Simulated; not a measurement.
Consider the formation energy of NbIr (P4/mmm) from the elements. Reaction: Ir (fcc) + Nb (bcc) → NbIr (P4/mmm). Negative: the products are lower in energy. The value is per atom of the solid.

NbIr (P4/mmm), 2 atoms in the cell; this is a structure built by hand that this text hasn't matched to a measured one; spin state with PBE: run without spin, k-point mesh 18×18×12 on the run's own vectors.
```xyz
2
Lattice="2.8739 0.0000 0.0000 0.0000 2.8739 0.0000 0.0000 0.0000 3.8903" Properties=species:S:1:pos:R:3 pbc="T T T"
Ir     0.0000     0.0000     0.0000
Nb     1.4369     1.4369     1.9452
```

Ir (fcc, Fm-3m), 1 atom in the cell; spin state with PBE: run without spin, k-point mesh 26×26×26 on the run's own vectors. Conventional cell: a = 3.871 Å, b = 3.871 Å, c = 3.871 Å, α = 90.00°, β = 90.00°, γ = 90.00°.

Nb (bcc, Im-3m), 1 atom in the cell; spin state with PBE: run without spin, k-point mesh 26×26×26 on the run's own vectors. Conventional cell: a = 3.3115 Å, b = 3.3115 Å, c = 3.3115 Å, α = 90.00°, β = 90.00°, γ = 90.00°.

Plane-wave PAW calculations with the program, its PAW set soft_1, cutoff 420 eV. The structures are at rest with PBE. Neutral cells; Fermi-Dirac smearing of at most 0.10 eV in the solids, energies taken to zero width. A dispersion term (D3(BJ), or D4 for r2SCAN) was computed beside these levels and is taken off wherever the name lacks it. Space groups of crystals are read within 0.01 Å. No zero-point or thermal terms. Spin-orbit coupling is left out.

Question: What is the computed value (PBE)?

Answer: -0.54 eV/atom, for Ir (fcc) + Nb (bcc) → NbIr (P4/mmm).
